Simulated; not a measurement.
The reference is BN in the h-BN type structure (space group P6_3/mmc, No. 194; a = 2.500 Å, c = 6.413 Å; layered, stacked along the Cartesian z axis).

It is then changed as follows: cell and atoms relaxed at a pressure of 1.8 GPa.

Levels (PAW, earlier PAW set): PBEsol-D3(BJ) (420 eV, no SOC); HSE06 (420 eV, scalar-relativistic without spin-orbit coupling).

The geometry is relaxed with PBEsol-D3(BJ).

| Quantity | Result |
|---|---|
| PBEsol-D3(BJ) lowest conduction level above the VBM at special points | M 4.00 eV; H 4.48 eV; L 4.55 eV; Γ 5.54 eV |

### Question
How does going to HSE06 change the lowest conduction level above the VBM at special points?

### Answer
The lowest conduction level above the VBM at special points becomes M 5.43 eV; H 5.96 eV; L 5.99 eV; Γ 6.96 eV (PBEsol-D3(BJ): M 4.00 eV; H 4.48 eV; L 4.55 eV; Γ 5.54 eV).

Single points use the geometry relaxed with PBEsol-D3(BJ). HSE06 was sampled on its mesh, a few special points and the semilocal edge points, so its gap is an upper bound. The levels and masses belong to the bands next to the band gap. Load acts through the strain it causes; cell and atoms are relaxed under it. No phonon test of stability was made.
